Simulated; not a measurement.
TiAl under a change: tensor shear ε_xz = +1.14 %

Consider TiAl (space group P4/mmm, No. 123; a = 2.824 Å, c = 4.075 Å; relaxed with 0.1 eV smearing). Axes: x, y, z lie along a, b, c of the conventional cell.

It is then changed as follows: tensor shear ε_xz = +1.14 % (engineering shear γ = 0.0228); the atoms relax in the strained cell.

Method: plane-wave PAW DFT at the PBE level (unnamed code 420 eV), without spin-orbit coupling. k-mesh 20×20×14 (Γ-centred); smearing 0.1 eV (Fermi–Dirac).

The volume per atom remains 16.25 Å³ and the energy grows by 2.9 meV/atom. The band gap remains zero and the stress (xx, yy, zz, yz, xz, xy; compression positive) comes out as (0.1, 0.1, 0.1, 0.0, -2.5, 0.0) GPa.

Stability against distortions was not tested. The final runs are not spin-polarised.
